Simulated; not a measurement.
An input (PBEsol-D3(BJ) (PAW; 420 eV plane waves; no spin-orbit coupling)):

Input:
```yaml
crystal:
  lattice:
    - [1.7981143773, 1.0381418198, 7.0711541115]
    - [-1.7981143773, 1.0381418198, 7.0711541115]
    - [0, -2.0762836396, 7.0711541115]
  atoms:
    - { symbol: Te, position: [0.583992889, 0.583992889, 0.583992889] }
    - { symbol: Ti, position: [0, 0, 0] }
    - { symbol: Te, position: [0.416007111, 0.416007111, 0.416007111] }
basis: { ecutwfc: 420, ecutrho_ratio: 4, xc_grid: 2, fft_grid_basis: typed }
kpoints: { mp_grid: { grid: [15, 15, 15] } }
hamiltonian:
  xc: pbesol
  dispersion: d3bj
  pseudopotentials: { kind: paw }
scf: { occupations: { method: fermi_dirac, width: 0.05 }, convergence: { dr2_threshold: 0.0000000003 } }
output: { forces: true, stress: true }
checkpoint: { write: state.ck, write_every: 1000 }
```

### Question
Which symmetry and how many k-points will the program report, and about how many plane waves at Γ?

### Answer
Space group R-3m (ITA 166) with 12 operations, k-points 344 of 3375, and 1511 plane waves at Γ.

No phonon test of stability was made. The final runs are not spin-polarised. The cell was made from TiTe2 in the CdI2 type structure (space group P-3m1, No. 164; layered, stacked along the Cartesian z axis) by this change: the layers are restacked (one layer a cell, next layer shifted by a/√3 the other way, start R-3m; a/√3 is a third of the long diagonal of a hexagonal layer's cell, and shifts in brackets are in units of the in-plane vectors) and relaxed.
